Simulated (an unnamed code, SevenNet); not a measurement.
For tetragonal perovskite PbTiO3, the machine-learned potential SevenNet-0 (trained on PBE and PBE+U data) gives:

- equilibrium lattice constant a: 3.837 Å
- lattice parameter c: 4.844 Å
- elastic constant C11: 155 GPa
- elastic constant C44: 28.2 GPa
- polycrystal shear modulus: 33.5 GPa

### Question
What does r²SCAN (PAW; the unnamed code) give for the same quantities?

### Answer

- lattice constant a: 3.843 Å (rises by 0.2 %)
- lattice parameter c: 4.484 Å (falls by 7.4 %)
- elastic constant C11: 219 GPa (increases by 41 %)
- elastic constant C44: 51.2 GPa (increases by 82 %)
- Voigt–Reuss–Hill shear modulus: 44.0 GPa (rises by 31 %)

For comparison: lattice constant a 3.88 Å (measured, 0 K, extrapolated to 0 K; as tabulated in Zhang et al. (2017), arXiv:1702.04817); lattice parameter c 4.155 Å (measured, 0 K, extrapolated to 0 K; as tabulated in Zhang et al. (2017), arXiv:1702.04817); elastic constant C11 237 GPa (measured, room temperature, not corrected to a static lattice; as tabulated in arXiv:0803.1729); elastic constant C44 69 GPa (measured, room temperature, not corrected to a static lattice; as tabulated in arXiv:0803.1729).

Changes are worked out from the printed values.

Unless a cell is named, each level is at its own relaxed cell (SevenNet-0 14.26, r²SCAN 13.24 Å³/atom).

Levels without +SOC leave out spin–orbit coupling, which shifts energies and cells of such heavy elements.

The unnamed code's density-functional and Hartree–Fock values are scalar-relativistic unless marked +SOC, with PAW data made under PBE.
